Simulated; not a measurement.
Fault energy of cubic GaAs on sliding a {111} glide plane along <112>

Cell of 6 layers at fixed height, atoms free along the normal alone. Materials are held in the type named, stable or not.

Method: PBE (plane waves to 420 eV, PAW). No spin–orbit coupling; PBE gaps are too small against experiment.

```json
[
 {"slide (a/6<112>)": "0.2", "γ (mJ/m²)": "563"},
 {"slide (a/6<112>)": "0.4", "γ (mJ/m²)": "…"},
 {"slide (a/6<112>)": "0.5", "γ (mJ/m²)": "1210"},
 {"slide (a/6<112>)": "0.6", "γ (mJ/m²)": "1147"},
 {"slide (a/6<112>)": "0.8", "γ (mJ/m²)": "604"},
 {"slide (a/6<112>)": "1.25", "γ (mJ/m²)": "1574"}
]
```

Task: What belongs in the gaps?

Result: 
- 0.4, γ (mJ/m²): 1130
